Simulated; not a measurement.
## Response to strain in BeSe

Consider BeSe in the zinc blende structure (space group F-43m, No. 216; a = 5.082 Å). Axes: x, y, z lie along the cube axes.

Strains are applied to the cell and any free atomic positions relax.

The values are results of an electronic-structure code, LDA, PAW, cutoff 420 eV, no spin-orbit coupling, not measurements.

Notes on the quantities. energy relative to the base: free energy F.

```json
[
 {"case": "base", "shortest interatomic distance": "2.200 Å", "band gap": "2.40 eV", "energy relative to the base": "0 meV/atom"},
 {"case": "tensor shear ε_xy = +0.86 %", "shortest interatomic distance": "2.194 Å", "band gap": "2.32 eV", "energy relative to the base": "+1.1 meV/atom"},
 {"case": "tensor shear ε_xy = +2.00 %", "shortest interatomic distance": "?", "band gap": "2.17 eV", "energy relative to the base": "+5.8 meV/atom"},
 {"case": "tensor shear ε_xy = +1.43 %", "shortest interatomic distance": "2.190 Å", "band gap": "2.25 eV", "energy relative to the base": "+3.0 meV/atom"},
 {"case": "tensor shear ε_xy = +0.57 %", "shortest interatomic distance": "2.196 Å", "band gap": "2.35 eV", "energy relative to the base": "+0.5 meV/atom"},
 {"case": "tensor shear ε_xy = +1.71 %", "shortest interatomic distance": "?", "band gap": "2.21 eV", "energy relative to the base": "+4.2 meV/atom"},
 {"case": "tensor shear ε_xy = +0.29 %", "shortest interatomic distance": "2.198 Å", "band gap": "2.38 eV", "energy relative to the base": "+0.1 meV/atom"},
 {"case": "tensor shear ε_xy = +1.14 %", "shortest interatomic distance": "2.192 Å", "band gap": "2.29 eV", "energy relative to the base": "+1.9 meV/atom"}
]
```

What belongs in the blanks?


- tensor shear ε_xy = +2.00 %, shortest interatomic distance: 2.186 Å
- tensor shear ε_xy = +1.71 %, shortest interatomic distance: 2.188 Å

Stability against distortions was not tested.
